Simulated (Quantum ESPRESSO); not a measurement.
## Parameter sweep on Hf2AlSi (Amm2, 4 atoms in the cell)

Space group Amm2 (No. 38); a = 3.828 Å, b = 3.780 Å, c = 10.085 Å, α = 90.00°, β = 90.00°, γ = 90.00°

| atom | site | symmetry | x | y | z |
|---|---|---|---|---|---|
| Hf | 2b | mm2 | 0.5000 | 0.5000 | 0.3538 |
| Hf | 2a | mm2 | 0.0000 | 0.0000 | 0.1467 |
| Al | 2b | mm2 | 0.5000 | 0.5000 | 0.0783 |
| Si | 2a | mm2 | 0.0000 | 0.0000 | 0.4212 |
(The calculation used a cell of 4 atoms; values per cell refer to that cell.)

Base run A: LDA (PW92), PseudoDojo standard norm-conserving (LDA) pseudopotentials (Quantum ESPRESSO 7.5), self-consistent single point.

Its settings: ecutwfc = 60 Ry; occupations = smearing; smearing = marzari-vanderbilt; degauss = 0.0073499 Ry; potentials = {Hf: Hf.upf, Al: Al.upf, Si: Si.upf}; K_POINTS = automatic 8 8 8 0 0 0; conv_thr = 1e-10 Ry.

The starting cell comes from a database of computed structures (which also holds hypothetical and non-ambient phases and stackings), without a prior relaxation at this level. In the base run, with a pressure of about -8 GPa the cell is away from its equilibrium volume at this level.

ΔF is the free energy per atom less that of run A. 

Run A gave: pressure (GPa) -8.03; largest force (eV/Å) 0.111; k-points 105.

Runs:
- B: K_POINTS = automatic 7 8 8 0 0 0
- C: K_POINTS = automatic 7 8 8 1 1 1
- D: K_POINTS = automatic 8 9 9 0 0 0
- E: K_POINTS = automatic 8 9 9 1 1 1
- F: K_POINTS = automatic 9 10 10 1 1 1
- G: K_POINTS = automatic 10 10 10 0 0 0
- H: K_POINTS = automatic 10 10 10 1 1 1
- I: K_POINTS = automatic 8 8 8 0 0 1

Problem. What does run E change against A?

Solution. The free energy drops by 1.7 meV/atom, the pressure hardly changes (-8.03 to -8.02 GPa) and the largest force goes from 0.111 to 0.087 eV/Å.

Problem. What does run C change against A?

Solution. The free energy drops by 1.3 meV/atom, the pressure moves little (-8.03 to -8.02 GPa) and the largest force goes from 0.111 to 0.082 eV/Å.

| run | ΔF (meV/atom) | pressure (GPa) | largest force (eV/Å) | k-points |
|---|---|---|---|---|
| A | 0.00 | -8.03 | 0.111 | 105 |
| B | -0.68 | -8.03 | 0.119 | 84 |
| C | -1.28 | -8.02 | 0.082 | 80 |
| D | 0.12 | -8.02 | 0.103 | 125 |
| E | -1.75 | -8.02 | 0.087 | 100 |
| F | -0.63 | -8.02 | 0.096 | 150 |
| G | 0.32 | -8.01 | 0.111 | 186 |
| H | -0.28 | -8.02 | 0.091 | 150 |
| I | 0.17 | -8.01 | 0.109 | 160 |
